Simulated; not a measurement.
The parent structure is PtS$_{2}$ in the CdI2 type structure (space group P-3m1, No. 164; a = 3.5595 Å, c = 4.3825 Å; layered; relaxed with 0.1 eV smearing). Axes: x lies along a and z along c of the hexagonal cell.

Method: PBEsol-D3(BJ), PAW, 420 eV (without spin-orbit coupling).

Before the change:

- Shortest interatomic distance = 2.374 Å
- Band gap = zero

One thing is altered: the cell is compressed by 0.50 % along x with no lateral relaxation; the atoms relax in the strained cell.

**Question.** How does this affect the energy relative to the base, stress, shortest interatomic distance and band gap?

**Answer.** The energy goes up by 0.3 meV/atom; the stress (xx, yy, zz, yz, xz, xy; compression positive) comes out as (1.3, 0.4, 0.2, -0.2, 0.0, 0.0) GPa; the shortest interatomic distance shrinks by 0.0036 Å, from 2.374 Å to 2.371 Å; the band gap remains zero.

No phonon test of stability was made. All final runs are without spin polarisation. This level of theory draws the layers much closer together than in real PtS2, which is a semiconductor; the zero gap and the stresses belong to this too short c axis.
